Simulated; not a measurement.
Base system: KMgF3 in the cubic perovskite structure (space group Pm-3m, No. 221; a = 4.054 Å). Axes: x, y, z lie along the cube axes.

The values are results of Kohn–Sham DFT with the PBE functional, run with PAW and 420 eV plane waves, no spin-orbit coupling, not measurements.

Strains are applied to the cell and any free atomic positions relax; under biaxial strain the out-of-plane vector relaxes too.

One change was made to it. Results:

The energy increases by 4.9 meV/atom; the band gap increases by 0.18 eV, from 6.96 eV to 7.14 eV; the shortest interatomic distance shrinks by 0.018 Å, from 2.027 Å to 2.009 Å.

Q: What was done to the base?
A) biaxial strain −2.50 %, plane normal [111], relaxed out of plane
B) biaxial strain −0.50 %, plane normal [111], relaxed out of plane
C) biaxial strain −1.50 %, plane normal [111], relaxed out of plane
D) biaxial strain −2.00 %, plane normal [111], relaxed out of plane

A: D, biaxial strain −2.00 %, plane normal [111], relaxed out of plane. For comparison, the band gap in the other runs: biaxial strain −1.50 %, plane normal [111], relaxed out of plane gives 7.10 eV; biaxial strain −2.50 %, plane normal [111], relaxed out of plane gives 7.19 eV; biaxial strain −0.50 %, plane normal [111], relaxed out of plane gives 7.01 eV.

No phonon test of stability was made.
